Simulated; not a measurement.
# Response to strain in MoS2

Base system: MoS₂ in the 3R-MoS2 type structure (space group R3m, No. 160; layered, stacked along the Cartesian z axis).

```yaml
crystal:
  lattice:
    - [1.57655, 0.91022, 5.99710]
    - [-1.57655, 0.91022, 5.99710]
    - [0.00000, -1.82045, 5.99710]
  atoms:
    - { symbol: Mo, position: [0.00002, 0.00002, 0.00002] }
    - { symbol: S, position: [0.75355, 0.75355, 0.75355] }
    - { symbol: S, position: [0.57974, 0.57974, 0.57974] }
```

Cartesian axes are those of the cell as printed.

Strains are applied to the cell and any free atomic positions relax; under biaxial strain the out-of-plane vector relaxes too; under stress the whole cell relaxes.

Calculations: PBE-D3(BJ), no SOC.

Notes on the quantities. pressure: mean of the normal stresses, compression positive; energy relative to the base: free energy F.

| variant | pressure | energy relative to the base | volume per atom |
|---|---|---|---|
| base | 0.0 kbar | 0 meV/atom | 17.21 Å³ |
| biaxial strain −4.13 %, plane normal [001], relaxed out of plane | 89.6 kbar | +56 meV/atom | 16.19 Å³ |
| biaxial strain −3.33 %, plane normal [001], relaxed out of plane | 70.3 kbar | +36 meV/atom | 16.38 Å³ |
| biaxial strain −1.86 %, plane normal [001], relaxed out of plane | 37.3 kbar | +11 meV/atom | 16.75 Å³ |
| isotropic strain −1.37 % | 35.1 kbar | +7.4 meV/atom | 16.51 Å³ |
| uniaxial strain ε_xx = −5.94 % | 73.5 kbar | +52 meV/atom | 16.19 Å³ |
| uniaxial strain ε_xx = +0.25 % | -2.5 kbar | +0.1 meV/atom | 17.25 Å³ |
| uniaxial strain ε_yy = +1.26 % | -12.2 kbar | +1.9 meV/atom | 17.43 Å³ |
| tensor shear ε_yz = +3.15 % | 3.7 kbar | +6.0 meV/atom | 17.19 Å³ |
| uniaxial stress, 5 GPa compression along z | – | +14 meV/atom | 16.35 Å³ |

Stability under load was not tested beyond the relaxation.
